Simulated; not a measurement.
**Converging the k-point mesh: Al3Sc (P4mm, 4 atoms in the cell)**

```
Al3Sc
1.0
    4.08770     0.00000     0.00000
    0.00000     4.08770     0.00000
    0.00000     0.00000     4.08770
Sc Al
1 3
Direct
  0.00000   0.00000   0.01223
  0.00000   0.50000   0.50000
  0.50000   0.00000   0.50000
  0.50000   0.50000   0.00000
```

Method of the run: PBE (plane waves, PAW).

Base settings: basis.ecutwfc = 420 eV; kpoints.mp_grid.grid = 8 8 8; hamiltonian.xc = pbe; hamiltonian.pseudopotentials = {kind: paw} (the program's default PAW files); scf.occupations.method = fermi_dirac; scf.occupations.width = 0.1 eV.

The second cell is the first with its lattice scaled by 0.98.

Only quantities that move along the ladder and can be compared are tabulated.

The count of work is k-points × plane waves × bands × iterations; it is no time. Core times come from one kind of shared machine, to one figure; runs under 30 s give none.

The starting cell has typed, rounded lattice constants, without a prior relaxation at this level. Its lattice was rescaled by up to half a per cent. One atom was moved a little off its site on purpose. The program's pressure includes its estimate of the finite-basis (Pulay) stress.

Steps (kpoints.mp_grid.grid): 2 2 2; 3 3 3; 4 4 4; 5 5 5; 6 6 6; 7 7 7; 8 8 8; 9 9 9; 10 10 10; 11 11 11; 12 12 12; 14 14 14; 16 16 16; 17 17 17; 19 19 19; 21 21 21; 24 24 24; 26 26 26.

**Question.** What is the coarsest kpoints.mp_grid.grid that holds the free energy within 5 meV/atom of the last step, with all finer ones?

**Answer.** 5 5 5, at 0.012 of the last step's count of work; the step before is off by 23 meV/atom.

**Question.** What is the coarsest kpoints.mp_grid.grid that holds the energy of the compressed cell less the first within 0.5 meV/atom of the last step, with all finer ones?

**Answer.** 6 6 6, at 0.027 of the last step's count of work; the step before is off by 0.59 meV/atom.

**Question.** What is the coarsest kpoints.mp_grid.grid that holds the pressure within 0.2 GPa of the last step, with all finer ones?

**Answer.** 5 5 5, at 0.012 of the last step's count of work; the step before is off by 0.25 GPa.

```tsv
kpoints.mp_grid.grid	free energy less the last step's (meV/atom)	energy of the compressed cell less the first (meV/atom)	pressure (GPa)	largest difference of a force vector from the last step's (eV/Å)	count of work / last	core time / last (rough)
2 2 2	340.90	36.25	3.92	0.079	0.0048	–
3 3 3	40.98	26.84	1.29	0.012	0.0041	–
4 4 4	23.47	27.95	1.55	0.006	0.012	–
5 5 5	-3.07	26.18	1.20	0.010	0.012	–
6 6 6	1.56	26.53	1.28	0.001	0.027	–
7 7 7	-0.56	26.48	1.24	0.002	0.027	–
8 8 8	-0.18	26.90	1.32	0.002	0.051	–
9 9 9	0.62	26.88	1.31	0.000	0.051	–
10 10 10	0.22	26.76	1.30	0.002	0.086	–
11 11 11	-0.15	26.76	1.29	0.000	0.086	–
12 12 12	-0.11	26.81	1.30	0.001	0.13	–
14 14 14	-0.10	26.80	1.30	0.000	0.20	–
16 16 16	-0.03	26.76	1.29	0.000	0.28	0.3
17 17 17	0.00	26.77	1.29	0.000	0.28	0.3
19 19 19	0.02	26.77	1.29	0.000	0.37	0.4
21 21 21	0.01	26.77	1.29	0.000	0.49	0.5
24 24 24	0.00	26.77	1.29	0.000	0.80	0.8
26 26 26	0.00	26.77	1.29	0.000	1.0	1
```

The energy difference between the two cells stays within 1 meV/atom of the last step's from 5 5 5 on, the total only from 7 7 7 on: much of the error is common to both cells and cancels.

Keys are those of the program.
